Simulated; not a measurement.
We consider L1₀ (CuAu-type) FePd, described by PBE (plane waves, PAW).

Settings: plane-wave cutoff 520 eV, 20×20×16 k mesh (along the axes of the cell as run), Fermi–Dirac smearing 0.05 eV, spin-polarised with parallel moments, scalar-relativistic PAW data made under PBE.

Properties against volume:

Shape and atoms are relaxed at each volume.

```
V (Å³/atom)  P (GPa)  moment (μB per cell of 2 atoms)  c (Å)  a (Å)
-----------  -------  -------------------------------  -----  -----
13.304          7.53                             3.25  3.722  2.674
13.581          3.53                             3.27  3.747  2.692
13.859          0.00                             3.30  3.771  2.711
14.136         -3.11                             3.32  3.795  2.729
14.413         -5.86                             3.35  3.816  2.749
```

Note: the bulk modulus comes from volumes at which shape and atoms were relaxed.
